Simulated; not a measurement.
(MgTe)1/(CdTe)7 zinc blende (001) superlattice on MgTe (MgTe held in this type, which need not be the stable form)

A (001) superlattice of 1 double layers of MgTe and 7 of CdTe (both in the zinc blende type), in-plane lattice that of MgTe; the cell holds Mg1Te8Cd7 (MgTe held in this type, which need not be the stable form).

Values marked by level come from PBE (plane waves to 420 eV, PAW); HSE06 (plane waves to 420 eV, PAW). Geometries and values that name no level are of the first. Scalar-relativistic, without spin–orbit coupling; with elements this heavy it can move edges by tenths of an eV. Its k-point mesh 5×5×1, Fermi–Dirac width 0.01 eV. HSE06 ran on meshes of its own (4×4×1); its edges and gaps are taken over the mesh and over extra points off it, mostly where PBE has its edges.

| Item | Value |
|---|---|
| period | 26.87 Å |
| in-plane lattice vector | 4.603 Å |
| strain of bulk CdTe held on this lattice, in plane and along the normal | -1.63 %, then +2.11 % |
| PBE gap of the superlattice over the mesh and listed points off it | 0.74 eV |
| HSE06 gap of the superlattice over the mesh and listed points off it | 1.59 eV |

```
CELL_PARAMETERS angstrom
      4.60327     0.00000     0.00000
      0.00000     4.60327     0.00000
      0.00000     0.00000    26.87154
ATOMIC_POSITIONS crystal
  Mg 0.00000 0.00000 0.00000
  Te 0.50000 0.00000 0.06012
  Cd 0.50000 0.50000 0.12318
  Te 0.00000 0.50000 0.18595
  Cd 0.00000 0.00000 0.24874
  Te 0.50000 0.00000 0.31155
  Cd 0.50000 0.50000 0.37437
  Te 0.00000 0.50000 0.43718
  Cd 0.00000 0.00000 0.50000
  Te 0.50000 0.00000 0.56282
  Cd 0.50000 0.50000 0.62563
  Te 0.00000 0.50000 0.68845
  Cd 0.00000 0.00000 0.75126
  Te 0.50000 0.00000 0.81405
  Cd 0.50000 0.50000 0.87682
  Te 0.00000 0.50000 0.93988
```
